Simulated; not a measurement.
Ga2O3: pressure series

Consider Ga2O3 (space group C2/m, No. 12; a = 12.4560 Å, b = 3.0833 Å, c = 5.8773 Å, α = 90.00°, β = 103.70°, γ = 90.00°).

Cell and atoms are relaxed at each pressure.

Level of theory: PBE, PAW, 420 eV (no spin-orbit coupling), earlier PAW set.

Candidates:
(a) pressure 22.5 GPa
(b) pressure 9 GPa
(c) pressure 15 GPa
(d) pressure 4.5 GPa
(e) pressure 0.9 GPa

Base values:

| Item | Result |
|---|---|
| Band gap | 2.01 eV |

Q: Order them by band gap, lowest first.

A: (e) pressure 0.9 GPa (2.06 eV), (d) pressure 4.5 GPa (2.22 eV), (b) pressure 9 GPa (2.41 eV), (c) pressure 15 GPa (2.65 eV), (a) pressure 22.5 GPa (2.86 eV)

Load acts through the strain it causes; cell and atoms are relaxed under it. Whether these cells are dynamically stable was not tested. Between 15 and 22.5 GPa the structure changes abruptly within C2/m: a shrinks from 11.96 to 10.84 Å while c grows from 5.77 to 6.08 Å. The gap at 22.5 GPa thus belongs to a rearranged structure, not to the starting one merely compressed. Other high-pressure phases were not computed.
